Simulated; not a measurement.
A structure of (CdS)3/(MgSe)3 wurtzite (11-20) superlattice on CdS (MgSe held in this type, which need not be the stable form) off equilibrium:

```xyz
24
Lattice="7.2681 0.0000 0.0000 0.0000 6.8289 0.0000 0.0000 0.0000 12.6532" Properties=species:S:1:pos:R:3 pbc="T T T"
Cd     0.0000     0.0000     0.0000
S      0.0000     2.5677     0.0000
Cd     4.8454     3.4144     0.0000
S      4.8454     5.9821     0.0000
Cd     3.6340     0.0000     2.0982
S      3.6340     2.5677     2.0982
Cd     1.2113     3.4144     2.0982
S      1.2113     5.9821     2.0982
Cd     0.0000     0.0000     4.1965
S      0.0000     2.5677     4.1965
Cd     4.8454     3.4144     4.1965
S      4.8454     5.9821     4.1965
Mg     3.6340     0.0000     6.3053
Se     3.6340     2.5677     6.3053
Mg     1.2113     3.4144     6.3053
Se     1.2113     5.9821     6.3053
Mg     0.0000     0.0000     8.4248
Se     0.0000     2.5677     8.4248
Mg     4.8454     3.4144     8.4248
Se     4.8454     5.9821     8.4248
Mg     3.6340     0.0000    10.5444
Se     3.6340     2.5677    10.5444
Mg     1.2113     3.4144    10.5444
Se     1.2113     5.9821    10.5444
```

Computed with PBE (plane waves to 420 eV, PAW). Scalar-relativistic, without spin–orbit coupling. Its k-point mesh 4×4×2, Fermi–Dirac width 0.01 eV.

What forces act on the atoms (eV/Å, in the order given), and what is the pressure?


```
atom      Fx      Fy      Fz
----  ------  ------  ------
Cd1   -0.267   0.166   0.455
S2     0.230   0.198  -0.357
Cd3    0.267   0.166   0.455
S4    -0.230   0.198  -0.357
Cd5    0.020  -0.027   0.000
S6     0.012   0.029   0.000
Cd7   -0.020  -0.027   0.000
S8    -0.012   0.029   0.000
Cd9   -0.267   0.166  -0.455
S10    0.230   0.198   0.357
Cd11   0.267   0.166  -0.455
S12   -0.230   0.198   0.357
Mg13   0.294  -0.230  -0.435
Se14  -0.214  -0.139   0.452
Mg15  -0.294  -0.230  -0.435
Se16   0.214  -0.139   0.452
Mg17   0.031  -0.057   0.000
Se18   0.066   0.064   0.000
Mg19  -0.031  -0.057   0.000
Se20  -0.066   0.064   0.000
Mg21   0.294  -0.230   0.435
Se22  -0.214  -0.139  -0.452
Mg23  -0.294  -0.230   0.435
Se24   0.214  -0.139  -0.452
```

Pressure: 0.65 GPa.
